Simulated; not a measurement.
## How far to go with the k-point mesh at a smearing width of 0.02 eV: Ge (Imma, 2 atoms in the cell)

```yaml
crystal:
  lattice:
    - [-2.56677, 2.56677, 1.39322]
    - [2.56677, -2.56677, 1.39322]
    - [2.56677, 2.56677, -1.39322]
  atoms:
    - { symbol: Ge, position: [0.26794, 0.76794, 0.50000] }
    - { symbol: Ge, position: [0.50000, 0.50000, 0.00000] }
```

Method: PBE (plane waves, PAW).

Base settings: basis.ecutwfc = 420 eV; kpoints.mp_grid.grid = 13 13 13; hamiltonian.xc = pbe; hamiltonian.pseudopotentials = {kind: paw} (the program's default PAW files); scf.occupations.method = fermi_dirac; scf.occupations.width = 0.1 eV.

In this ladder: scf.occupations.width = 0.02 eV.

Only quantities that move along the ladder and can be compared are tabulated.

The count of work is k-points × plane waves × bands × iterations; it is no time. 

The starting cell comes from a database of computed structures (which also holds hypothetical and non-ambient phases and stackings), without a prior relaxation at this level. Its lattice was rescaled by up to half a per cent. One atom was moved a little off its site on purpose. In the base run, with a pressure of about 4 GPa the cell is away from its equilibrium volume at this level. The program's pressure includes its estimate of the finite-basis (Pulay) stress.

Steps (kpoints.mp_grid.grid): 5 5 5; 6 6 6; 7 7 7; 8 8 8; 10 10 10; 12 12 12; 15 15 15; 18 18 18; 26 26 26; 32 32 32.

What is the coarsest kpoints.mp_grid.grid that holds the forces within 0.02 eV/Å of the last step, with all finer ones?

8 8 8, at 0.021 of the last step's count of work; the step before is off by 0.033 eV/Å.

What is the coarsest kpoints.mp_grid.grid that holds the pressure within 0.1 GPa of the last step, with all finer ones?

8 8 8, at 0.021 of the last step's count of work; the step before is off by 0.32 GPa.

What is the coarsest kpoints.mp_grid.grid that holds the free energy within 5 meV/atom of the last step, with all finer ones?

10 10 10, at 0.038 of the last step's count of work; the step before is off by 9.9 meV/atom.

| kpoints.mp_grid.grid | free energy less the last step's (meV/atom) | pressure (GPa) | largest difference of a force vector from the last step's (eV/Å) | count of work / last |
|---|---|---|---|---|
| 5 5 5 | 4.36 | 4.47 | 0.010 | 0.0060 |
| 6 6 6 | 6.66 | 3.73 | 0.007 | 0.010 |
| 7 7 7 | -19.29 | 3.47 | 0.033 | 0.014 |
| 8 8 8 | 9.87 | 3.78 | 0.005 | 0.021 |
| 10 10 10 | 1.05 | 3.80 | 0.002 | 0.038 |
| 12 12 12 | -1.21 | 3.76 | 0.006 | 0.062 |
| 15 15 15 | 0.88 | 3.83 | 0.007 | 0.11 |
| 18 18 18 | 0.81 | 3.74 | 0.000 | 0.19 |
| 26 26 26 | 0.23 | 3.82 | 0.000 | 0.55 |
| 32 32 32 | 0.00 | 3.79 | 0.000 | 1.0 |

Keys are those of the program.
